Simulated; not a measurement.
**Carrier doping in ZrO2**

The reference is ZrO2 in the anatase structure (space group I4_1/amd, No. 141; a = 3.999 Å, c = 10.650 Å; a cell from a computed database, its experimental status unchecked).

Carriers are added at fixed cell with a uniform background, and the atoms are relaxed. All runs are without spin polarisation, so a magnetic state of the holes, which flat oxygen bands can favour, was not tested. The Fermi–Dirac width is that of 300 K.

Computed with PBEsol, PAW, 420 eV (scalar-relativistic without spin-orbit coupling).

Notes on the quantities. Fermi level from band edge: Fermi level relative to the doped band's edge (positive inside the band; to 0.05 eV).

| variant | Fermi level from band edge | gap between the host's bands | gap character |
|---|---|---|---|
| undoped | – | 3.90 eV | indirect, M → Γ |
| electrons 2.0×10^21 cm⁻³ | +0.60 eV | 3.96 eV | indirect, M → Γ |
| electrons 3.0×10^21 cm⁻³ | +0.75 eV | 3.98 eV | indirect, M → Γ |
| electrons 5.0×10^21 cm⁻³ | +0.95 eV | 4.04 eV | indirect, M → Γ |
| electrons 1.0×10^22 cm⁻³ | +1.10 eV | 4.16 eV | indirect, M → Γ |
| holes 2.0×10^21 cm⁻³ | (withheld) | 3.98 eV | indirect, M → Γ |
| holes 3.0×10^21 cm⁻³ | +0.10 eV | 4.02 eV | indirect, M → Γ |
| holes 5.0×10^21 cm⁻³ | +0.10 eV | 4.10 eV | indirect, M → Γ |
| holes 1.0×10^22 cm⁻³ | +0.15 eV | 4.29 eV | indirect, Γ–X (86 % along) → Γ |

Q: Some entries are withheld; estimate them.

A: 
- holes 2.0×10^21 cm⁻³, Fermi level from band edge: +0.05 eV

Carriers are added with a uniform compensating background; total energy and stress of such cells depend on the potential's zero and are not compared; many-body gap narrowing is missing at this level. Stability against distortions was not tested. This is not the structure that ZrO2 has at room temperature and ambient pressure.
